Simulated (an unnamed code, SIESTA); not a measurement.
**Mg5Pt (C2/m, 6 atoms in the cell) computed with different codes at matched settings**

Self-consistent single point.

```xyz
6
Lattice="5.2649 -1.6660 0.0000 5.2649 1.6660 0.0000 -2.5770 0.0000 6.9041" Properties=species:S:1:pos:R:3 pbc="T T T"
Mg     1.7541     0.0000     4.8530
Mg     6.1987     0.0000     2.0511
Mg    -1.2885     0.0000     3.4521
Mg     3.3682     0.0000     0.9992
Mg     4.5846     0.0000     5.9049
Pt     0.0000     0.0000     0.0000
```

Shared settings, as the unnamed code writes them: kpoints.mp_grid.grid = 5 5 3; magnetization.spin_orbit = true; scf.occupations.method = fermi_dirac; scf.occupations.width = 0.0073 Ry. Potentials and cutoffs stand in the table.

```json
[
 {"code": "unnamed code", "model": "PBEsol with spin-orbit coupling, PAW files made with PBE", "pressure (GPa)": "-1.74", "largest force (eV/Å)": "0.121", "cutoff": "30.9 Ry"},
 {"code": "SIESTA", "model": "GGA PBEsol with spin-orbit coupling, numerical atomic orbitals DZP, PseudoDojo PBEsol fully relativistic norm-conserving potentials (rewritten from UPF to PSML)", "pressure (GPa)": "–", "largest force (eV/Å)": "0.179", "cutoff": "grid 400 Ry"}
]
```

Size of the force on each atom (eV/Å): Sizes of forces hide their directions.

| code | Mg1 | Mg2 | Mg3 | Mg4 | Mg5 | Pt6 |
|---|---|---|---|---|---|---|
| unnamed code | 0.121 | 0.121 | 0.000 | 0.104 | 0.104 | 0.000 |
| SIESTA | 0.123 | 0.123 | 0.000 | 0.179 | 0.179 | 0.000 |

A dash marks a value that a program does not give, or that is left out as unsure.

The spread over the programs that give each value: largest force within 0.058 eV/Å.

SIESTA uses small atom-centred bases, whose incompleteness enters pressures, forces and empty levels differently from a plane-wave cutoff.

The shared mesh is coarse (it stands for a supercell whose shortest vector is 17 Å), so the values are not converged in it.

The starting cell comes from a database of computed structures (which also holds hypothetical and non-ambient phases and stackings), without a prior relaxation at this level.

Keys are those of the unnamed code.
